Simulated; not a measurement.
Start of a relaxation of a bare Ta wire along [111], 31 atoms a period:

```
CELL_PARAMETERS angstrom
     25.00000     0.00000     0.00000
      0.00000    25.50000     0.00000
      0.00000     0.00000     2.86654
ATOMIC_POSITIONS crystal
  Ta 0.22974 0.40821 0.33333
  Ta 0.22974 0.59179 0.33333
  Ta 0.28379 0.31643 0.66667
  Ta 0.28379 0.50000 0.66667
  Ta 0.28379 0.68357 0.66667
  Ta 0.33784 0.40821 0.00000
  Ta 0.33784 0.59179 0.00000
  Ta 0.39190 0.31643 0.33333
  Ta 0.39190 0.50000 0.33333
  Ta 0.39190 0.68357 0.33333
  Ta 0.44595 0.22464 0.66667
  Ta 0.44595 0.40821 0.66667
  Ta 0.44595 0.59179 0.66667
  Ta 0.44595 0.77536 0.66667
  Ta 0.50000 0.31643 0.00000
  Ta 0.50000 0.50000 0.00000
  Ta 0.50000 0.68357 0.00000
  Ta 0.55405 0.22464 0.33333
  Ta 0.55405 0.40821 0.33333
  Ta 0.55405 0.59179 0.33333
  Ta 0.55405 0.77536 0.33333
  Ta 0.60810 0.31643 0.66667
  Ta 0.60810 0.50000 0.66667
  Ta 0.60810 0.68357 0.66667
  Ta 0.66216 0.40821 0.00000
  Ta 0.66216 0.59179 0.00000
  Ta 0.71621 0.31643 0.33333
  Ta 0.71621 0.50000 0.33333
  Ta 0.71621 0.68357 0.33333
  Ta 0.77026 0.40821 0.66667
  Ta 0.77026 0.59179 0.66667
```

Calculation: PBE (plane waves to 420 eV, PAW). Mesh 1×1×22. No spin polarisation, so a magnetic state wasn't tested. Periodic along z alone, with about 11 Å of vacuum beside it. An idealised model, cut from the bulk lattice. Values not marked SOC lack spin–orbit coupling. Fermi–Dirac width 0.05 eV. Atoms and the period are free.

**Question.** What does it relax into, and how much energy is released?

**Answer.** The free energy falls by 2.165 eV a period.

```
CELL_PARAMETERS angstrom
     25.00000     0.00000     0.00000
      0.00000    25.50000     0.00000
      0.00000     0.00000     2.82052
ATOMIC_POSITIONS crystal
  Ta 0.23607 0.40664 0.28848
  Ta 0.23607 0.59336 0.28848
  Ta 0.28557 0.32260 0.71148
  Ta 0.28096 0.50000 0.68605
  Ta 0.28557 0.67740 0.71148
  Ta 0.33905 0.40890 0.99999
  Ta 0.33905 0.59110 0.99999
  Ta 0.39048 0.31403 0.31393
  Ta 0.39192 0.50000 0.32399
  Ta 0.39048 0.68597 0.31393
  Ta 0.45051 0.22923 0.71149
  Ta 0.44596 0.40823 0.67599
  Ta 0.44596 0.59177 0.67599
  Ta 0.45051 0.77077 0.71149
  Ta 0.50000 0.31779 0.00000
  Ta 0.50000 0.50000 0.00000
  Ta 0.50000 0.68221 0.00000
  Ta 0.54949 0.22923 0.28851
  Ta 0.55404 0.40823 0.32401
  Ta 0.55404 0.59177 0.32401
  Ta 0.54949 0.77077 0.28851
  Ta 0.60952 0.31403 0.68607
  Ta 0.60808 0.50000 0.67601
  Ta 0.60952 0.68597 0.68607
  Ta 0.66095 0.40890 0.00001
  Ta 0.66095 0.59110 0.00001
  Ta 0.71443 0.32260 0.28852
  Ta 0.71904 0.50000 0.31395
  Ta 0.71443 0.67740 0.28852
  Ta 0.76393 0.40664 0.71152
  Ta 0.76393 0.59336 0.71152
```
